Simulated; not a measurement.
Input and output of a self-consistent single point for CsAu (Pm-3m, 2 atoms in the cell) (unnamed code)

Level of theory: PBEsol, default PAW files made with PBE (plane waves; the unnamed code).

Input as run:

Unnamed-code input:
```yaml
# CsAu
crystal:
  lattice:
    - [4.183060, 0.000000, 0.000000]
    - [0.000000, 4.183060, 0.000000]
    - [0.000000, 0.000000, 4.183060]
  atoms:
    - { symbol: Cs, position: [0.000000, 0.000000, 0.000000] }
    - { symbol: Au, position: [0.500000, 0.500000, 0.500000] }
basis:
  ecutwfc: 30.9 Ry
kpoints:
  mp_grid: { grid: [6, 6, 6] }
hamiltonian:
  xc: pbesol
  pseudopotentials: { kind: paw }
scf:
  occupations: { method: fermi_dirac, width: 0.0037 Ry }
output:
  forces: true
  eigenvalues: true
  stress: true
```

Output (repeated stretches shortened):

```
WARN dft: RAYON_NUM_THREADS=1 ignored (pool sized by the plan → 1); use --threads N
Pseudopotentials: kind: paw
Pseudopotential: Cs, paw, valence charge 9
Pseudopotential: Au, paw, valence charge 19
Crystal: 2 atoms, lattice volume = 73.195 Å³
Basis set: ecut = 420.4159175005146 eV, 1365 PW (Γ), exchange–correlation on 60×60×60 points (8 copies of the dense FFT grid, shifted against one another)
Bands: 18, of which v1, the nominal top of the filled ones, is band 14 counted from 1 (13 counted from 0)
Symmetry: 48 space group operations
Space group: Pm-3m (ITA 221), of the structure as read, at distance tolerance 4.2e-5 Å
k-points: 20 of 216
PAW frozen core: Cs, regenerated for the run's functional, and the local potential with it
PAW frozen core: Au, regenerated for the run's functional, and the local potential with it
Initial density: superposition of atomic densities (neutral atoms: chi_scale 0, normalization atom), corrected by the library's trained network
Initial wavefunctions: pseudopotential atomic-orbital guess
Eigensolver: davidson
Functional: x = pbesol(κ = 0.804, μ = 0.12345679012345678), c = pbesol(β = 0.046)
SCF iter   1: F=—  HF=-18593.232612 eV  |F-HF|=—  |Δ(HF+E_count)|=         —  Δρ=1.97e-3  dr2=3.95e-3  ethr=1.77e-3  ⟨swp⟩=5.8  Hψ=1833  notcnv=0
all-band conjugate gradients solve this SCF's bands
preconditioner: auto → Resta (q_TF=auto, 2.325 Å⁻¹)
SCF iter   2: F=—  HF=-18593.233061 eV  |F-HF|=—  |Δ(HF+E_count)|=   4.49e-4  Δρ=9.50e-4  dr2=7.77e-4  ethr=1.41e-5  ⟨swp⟩=2.1  Hψ=699  notcnv=0
SCF iter   3: F=—  HF=-18593.233100 eV  |F-HF|=—  |Δ(HF+E_count)|=   3.94e-5  Δρ=3.12e-4  dr2=9.13e-5  ethr=2.77e-6  ⟨swp⟩=2.2  Hψ=560  notcnv=0
SCF iter   4: F=—  HF=-18593.233139 eV  |F-HF|=—  |Δ(HF+E_count)|=   3.91e-5  Δρ=6.74e-5  dr2=2.90e-6  ethr=3.26e-7  ⟨swp⟩=2.0  Hψ=549  notcnv=0
SCF iter   5: F=—  HF=-18593.233144 eV  |F-HF|=—  |Δ(HF+E_count)|=   4.38e-6  Δρ=1.55e-5  dr2=1.93e-7  ethr=1.04e-8  ⟨swp⟩=2.0  Hψ=555  notcnv=0
SCF iter   6: F=-18593.233144 eV  HF=-18593.233144 eV  |F-HF|=2.79e-8  |Δ(HF+E_count)|=   1.31e-7  Δρ=6.64e-6  dr2=3.88e-8  ethr=3.57e-10  ⟨swp⟩=6.1  Hψ=1679  notcnv=0
SCF 1 converged in 6 iterations: F = -18593.233144 eV  dr2 = 3.88e-8
SCF converged after 6 iterations
Free energy (F): -18593.233144 eV
Harris-Foulkes:  -18593.233144 eV  (|F-HF|=2.79e-8)
Internal energy: -18593.233139 eV  (E = F + TS)
E sigma→0 (E₀):  -18593.233142 eV
Entropy (-TS):   -0.000005 eV (-0.002 meV/atom)
Fermi energy:    7.974976 eV
--- Per-component energies (eV) ---
  E_band       = -443.837945
  E_kinetic    = 751.270034
  E_local      = -3231.330484  (includes V_loc(G=0)·N_el)
  E_nonlocal   = 108.013506
  E_hartree    = 1358.690854
  E_xc         = -399.504749
  E_vxc        = -400.950521  (∫ρ·V_xc dr)
  E_paw        = -14550.257427  (= ΣΔE_a)
  E_vpaw       = -388.210082  (= ΣTr[D̂ρ^β])
  E_aug_tail   = 0.001386  (compensation charges beyond the density's cutoff)
  E_ewald      = -2630.569897
  E_core_change = 0.453639  (= ΣΔE_core)
  E_smearing   = -0.000005  (= −TS)
  E_closure    = 0.000000  (closes the sum)
  Σ components = -18593.233144   (vs F -18593.233144, Δ=0.00e0)
--- Forces (eV/Å), atoms counted from 1 ---
  atom   1  Cs     0.00000000     0.00000000     0.00000000
  atom   2  Au     0.00000000    -0.00000000     0.00000000
  max |Σ_I F_I| component: 5.89e-29 eV/Å
--- Stress (GPa, compression-positive) ---
       -0.204159       0.000000       0.000000
        0.000000      -0.204159       0.000000
        0.000000       0.000000      -0.204159
  P = ⅓ Tr σ = -0.2042 GPa (-2.042 kbar)
  The stress holds the Pulay correction. Without it, at fixed plane waves, as pw.x and ABINIT print it: P = -0.2137 GPa
--- Band table (eV; the first three rows and the last of 20) ---
  k-point 0: bands = ["-96.1313", "-47.5361", "-47.5361", "-47.5361", "-13.8243", "-0.3277", "-0.3277", "-0.3277", "4.3607", "4.9095", "4.9095", "5.3831", "5.3831", "5.3831", "11.5757", "11.5757", "14.1964", "14.1964"]
  k-point 1: bands = ["-96.1313", "-47.5363", "-47.5361", "-47.5361", "-13.8073", "-0.6197", "-0.3145", "-0.3145", "4.7892", "4.9374", "5.0384", "5.3907", "5.3907", "5.3918", "11.3148", "11.5587", "13.3884", "13.3884"]
  k-point 2: bands = ["-96.1313", "-47.5366", "-47.5361", "-47.5361", "-13.7730", "-1.1126", "-0.2881", "-0.2881", "4.9945", "5.2637", "5.4094", "5.4103", "5.4103", "5.8213", "9.6679", "11.5216", "12.4149", "12.4149"]
  k-point 19: bands = ["-96.1313", "-47.5367", "-47.5367", "-47.5367", "-13.6345", "-0.9574", "-0.9574", "-0.9574", "5.4412", "5.4412", "5.4412", "5.6432", "5.6432", "7.5973", "8.9710", "8.9710", "8.9710", "16.8649"]
```

The run converged in 6 iterations.

The starting cell comes from a database of computed structures (which also holds hypothetical and non-ambient phases and stackings), without a prior relaxation at this level. Its lattice was rescaled by a random factor within 2.5 % of one. Spin-orbit coupling is off. The unnamed code's pressure includes its estimate of the finite-basis (Pulay) stress.
